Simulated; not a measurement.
WSi2, response to strain

Take WSi2 (space group I4/mmm, No. 139; a = 3.202 Å, c = 7.818 Å; relaxed with 0.1 eV smearing) as the base. Axes: x, y, z lie along a, b, c of the conventional cell.

Strains are applied to the cell and any free atomic positions relax; under biaxial strain the out-of-plane vector relaxes too.

Method: Kohn–Sham DFT with the PBEsol functional, run with PAW and 420 eV plane waves, spin-orbit coupling left out.

Candidates:
(a) biaxial strain +0.50 %, plane normal [001], relaxed out of plane
(b) biaxial strain −2.00 %, plane normal [001], relaxed out of plane
(c) biaxial strain +2.50 %, plane normal [001], relaxed out of plane

### Question
Order them by out-of-plane strain, lowest first.

### Answer
(c) biaxial strain +2.50 %, plane normal [001], relaxed out of plane (-0.81 %), (a) biaxial strain +0.50 %, plane normal [001], relaxed out of plane (-0.18 %), (b) biaxial strain −2.00 %, plane normal [001], relaxed out of plane (+0.81 %)

Whether these cells are dynamically stable was not tested. All final runs are without spin polarisation.
